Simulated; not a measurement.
Start of a relaxation of bcc V (1 1 1) on zinc-blende BN (1 1 1) (film strained to the substrate, started from cuts of the bulks and a machine-learned relaxation; slabs B21N21 and V12, which can lie off the formulas), prepared with a machine-learned potential:…

```
CELL_PARAMETERS angstrom
      4.43950     0.00000    -0.07751
     -2.21975     3.84472    -0.07599
      0.77972    -2.26868    24.02306
ATOMIC_POSITIONS crystal
  B  0.95126 0.68994 0.06111
  B  0.61274 0.01099 0.06150
  B  0.27170 0.34838 0.06124
  B  0.97281 0.08731 0.15081
  B  0.63911 0.41998 0.14967
  B  0.30580 0.75369 0.15058
  B  0.99969 0.48976 0.23758
  B  0.66667 0.82242 0.23760
  B  0.33404 0.15676 0.23762
  B  0.02791 0.89140 0.32482
  B  0.69507 0.22507 0.32483
  B  0.36124 0.55850 0.32482
  B  0.05776 0.29179 0.41225
  B  0.71974 0.62529 0.41226
  B  0.39115 0.96317 0.41226
  B  0.08345 0.69394 0.49744
  B  0.75166 0.03033 0.50025
  B  0.41866 0.36492 0.50263
  B  0.03036 0.94546 0.58697
  B  0.93594 0.50417 0.58727
  B  0.37698 0.84970 0.58681
  N  0.95041 0.66401 0.99947
  N  0.60012 0.94565 0.00007
  N  0.23051 0.29127 0.99949
  N  0.95324 0.03663 0.08668
  N  0.61900 0.36835 0.08422
  N  0.28605 0.70248 0.08615
  N  0.97836 0.43827 0.17270
  N  0.64584 0.76984 0.17272
  N  0.31439 0.10576 0.17274
  N  0.00715 0.84044 0.25981
  N  0.67403 0.17367 0.25981
  N  0.34015 0.50714 0.25980
  N  0.03600 0.24179 0.34695
  N  0.70031 0.57473 0.34693
  N  0.36890 0.91035 0.34696
  N  0.06274 0.64301 0.43301
  N  0.73006 0.97760 0.43423
  N  0.39737 0.31220 0.43606
  N  0.08436 0.03851 0.52123
  N  0.76667 0.38094 0.52153
  N  0.42440 0.72037 0.52114
  V  0.80477 0.15660 0.65489
  V  0.45642 0.45599 0.61512
  V  0.54202 0.56824 0.71915
  V  0.15176 0.84136 0.67157
  V  0.30790 0.99080 0.77330
  V  0.92926 0.28611 0.75111
  V  0.07409 0.42572 0.84585
  V  0.69894 0.72047 0.82155
  V  0.89410 0.90704 0.93535
  V  0.45292 0.13175 0.86797
  V  0.58078 0.26788 0.96238
  V  0.23956 0.58454 0.94304
```

All values below come from PBE (plane waves to 420 eV, PAW). Spin–orbit coupling is left out; the runs are not spin-polarised. Its k-point mesh 7×7×1, Fermi–Dirac width 0.05 eV.

Held fixed: cell quantities a, b, gamma; free forces relaxed under 0.04 eV/Å.

Question: What does it relax into, and how much energy is released?

Answer: The energy falls by 1.046 eV, and the end has space group P1.

```
CELL_PARAMETERS angstrom
      4.43674    -0.00373    -0.17467
     -2.22024     3.84406    -0.09322
      0.25815    -2.67402    24.18069
ATOMIC_POSITIONS crystal
  B  0.86973 0.64165 0.06352
  B  0.53465 0.96670 0.06352
  B  0.19480 0.30183 0.06352
  B  0.92367 0.05692 0.15103
  B  0.59000 0.38973 0.15049
  B  0.25688 0.72341 0.15084
  B  0.98031 0.47642 0.23777
  B  0.64704 0.80949 0.23779
  B  0.31400 0.14318 0.23781
  B  0.03738 0.89603 0.32481
  B  0.70412 0.22941 0.32481
  B  0.37068 0.56275 0.32481
  B  0.09488 0.31491 0.41185
  B  0.75963 0.64860 0.41185
  B  0.42857 0.98385 0.41185
  B  0.14943 0.73264 0.49601
  B  0.81804 0.06890 0.49893
  B  0.48686 0.40550 0.50227
  B  0.12999 0.01710 0.58470
  B  0.01166 0.54686 0.58475
  B  0.48161 0.89856 0.58470
  N  0.84171 0.59475 0.99969
  N  0.49542 0.88932 0.99970
  N  0.13651 0.23578 0.99971
  N  0.88129 0.99262 0.08624
  N  0.54727 0.32492 0.08519
  N  0.21438 0.65895 0.08587
  N  0.93784 0.41201 0.17284
  N  0.60456 0.74506 0.17285
  N  0.27153 0.07875 0.17286
  N  0.99486 0.83150 0.25988
  N  0.66180 0.16503 0.25988
  N  0.32814 0.49840 0.25988
  N  0.05258 0.25081 0.34690
  N  0.71731 0.58398 0.34690
  N  0.38575 0.91925 0.34690
  N  0.10794 0.66970 0.43257
  N  0.77540 0.00427 0.43380
  N  0.44316 0.33922 0.43544
  N  0.15407 0.07552 0.52115
  N  0.84804 0.42793 0.52119
  N  0.49567 0.76942 0.52116
  V  0.91838 0.22063 0.65168
  V  0.56545 0.52436 0.62196
  V  0.62892 0.61853 0.71513
  V  0.26162 0.90220 0.66639
  V  0.33945 0.01648 0.77880
  V  0.98661 0.32065 0.74978
  V  0.05097 0.41679 0.84545
  V  0.69731 0.71941 0.81480
  V  0.78551 0.84751 0.94003
  V  0.40241 0.10966 0.87098
  V  0.46621 0.20191 0.96150
  V  0.12431 0.52267 0.94860
```
